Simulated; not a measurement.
# ZnSiP2: uniaxial strain ε_xx = −1.50 %

The parent structure is ZnSiP2 in the chalcopyrite structure (space group I-42d, No. 122; a = 5.419 Å, c = 10.540 Å). Axes: x, y, z lie along a, b, c of the conventional cell.

Now apply this change: the cell is compressed by 1.50 % along x with no lateral relaxation, atoms relaxed at fixed cell.

Method: plane-wave PAW DFT at the PBE level (unnamed code 420 eV), no spin-orbit coupling. k-mesh 9×9×9 (Γ-centred); smearing 0.05 eV (Fermi–Dirac).

| quantity | base | changed | shift |
|---|---|---|---|
| volume per atom | 19.34 Å³ | 19.05 Å³ | -0.29 Å³ |
| space group | I-42d (No. 122) | I2_12_12_1 (No. 24) | – |
| shortest interatomic distance | 2.272 Å | 2.261 Å | -0.0105 Å |
| energy relative to the base (free energy F) | 0 meV/atom | +1.9 meV/atom | +1.9 meV/atom |
| pressure (mean of the normal stresses, compression positive) | 0.00 GPa | 1.31 GPa | +1.31 GPa |
| band gap | 1.36 eV | 1.36 eV | 0.00 eV |
| smallest direct gap | 1.36 eV | 1.37 eV | +0.017 eV |
| electron mass | 1.5 mₑ along c, 0.26 mₑ across (at Γ) | 0.64 mₑ along x, 0.27 mₑ along y, 0.25 mₑ along z (off the special points) | – |
| hole mass | 0.16 mₑ along c, 0.40 mₑ across (at Γ) | 0.16 mₑ along z, 0.40 mₑ across (at Γ) | – |
| valence-band top at Γ (three highest levels, from the VBM) | 0.00, -0.13, -0.13 eV | 0.00, -0.05, -0.14 eV | – |
| stress (xx, yy, zz, yz, xz, xy; compression positive) | – | (2.07, 0.90, 0.97, 0.00, 0.00, 0.00) GPa | – |

Final structure:

```
ZnSiP2
1.0
   -2.66863     2.70926     5.26983
    2.66863    -2.70926     5.26983
    2.66863     2.70926    -5.26983
Zn Si P
2 2 4
Cartesian
  0.00000   0.00000  -0.00359
  0.00000   2.70926   2.63850
  0.00000   0.00000   5.27229
  2.66863   0.00000   2.63245
  1.24872   1.35463   6.58728
  1.33431  -1.26109   3.95237
  1.41991   1.35463   1.31746
  1.33431   3.97035  -1.31746
```

Cost of the whole job for the changed cell (relaxation, final SCF and bands): very roughly 4 core-minutes.

Masses are band curvatures over ±0.01 Å⁻¹ around the edge. Stability against distortions was not tested. k-point labels follow each cell's own Brillouin zone.
